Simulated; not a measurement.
Start from MoSi$_{2}$ (space group I4/mmm, No. 139; a = 3.1901 Å, c = 7.8220 Å; relaxed with 0.1 eV smearing).

Structures relaxed with the program, PBEsol, PAW, cutoff 420 eV, spin-orbit coupling left out.

Base:

Simulated powder pattern, Mo Kα, λ = 0.71073 Å (kinematic, ideal powder, no thermal factors, no anomalous dispersion; the 10 strongest lines at most, above 2 %, up to 2θ = 40°):

```
2θ (°)  I/Imax (%)    hkl
------  ----------  -----
10.43           28  (002)
13.82           55  (101)
18.13           68  (110)
20.28          100  (103)
20.96           19  (112)
25.75           25  (200)
27.84           16  (202)
29.33           13  (211)
32.99           46  (213)
36.70           16  (116)
```

The change: the cell is scaled by 1.0300 in all directions, atoms relaxed at fixed cell.

### Question
How do the reflections move or split?

### Answer

Simulated powder pattern, Mo Kα, λ = 0.71073 Å (kinematic, ideal powder, no thermal factors, no anomalous dispersion; the 10 strongest lines at most, above 2 %, up to 2θ = 40°):

```csv
2θ (°),d (Å),I/Imax (%),hkl
10.12,4.028,29,(002)
13.42,3.042,54,(101)
17.60,2.323,68,(110)
19.68,2.079,100,(103)
20.34,2.013,24,(112)
24.98,1.643,25,(200)
27.01,1.522,16,(202)
28.46,1.446,13,(211)
32.00,1.289,47,(213)
35.60,1.163,17,(116)
```

The indices refer to the base's conventional cell; one index is shown for lines that coincide. The line (112) here includes the almost coincident (004), which the base pattern counts apart and leaves out as too weak for its list. The rise from 19 to 24 % comes mostly from this merging, not from the strain.

The scaled cell carries an imposed strain; the base is relaxed and unstrained. Stability against distortions was not tested. All final runs are without spin polarisation.
